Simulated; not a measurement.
# ZrO2: response to strain

Start from ZrO2 (space group P4_2/nmc, No. 137; a = 3.621 Å, c = 5.284 Å). Axes: x, y, z lie along a, b, c of the conventional cell.

Strains are applied to the cell and any free atomic positions relax; under biaxial strain the out-of-plane vector relaxes too; under stress the whole cell relaxes.

Levels (PAW, earlier PAW set): PBE (420 eV, scalar-relativistic without spin-orbit coupling); PBEsol (420 eV, no SOC).

The base cell above is that of PBE; each level relaxes its own structures.

| case | band gap, PBE | band gap, PBEsol |
|---|---|---|
| biaxial strain −2.33 %, plane normal [001], relaxed out of plane | 4.25 eV | 4.15 eV |
| tensor shear ε_xz = −0.76 % | 4.05 eV | 4.01 eV |
| uniaxial stress, 2 GPa tension along z | 4.09 eV | 4.06 eV |

PBE lies above PBEsol in every row, by about 0.1 eV under the biaxial strain and by less in the other two. They put the cases in the same order.

Beyond what the load breaks, stability against distortions was not tested. This is not the structure that ZrO2 has at room temperature and ambient pressure.
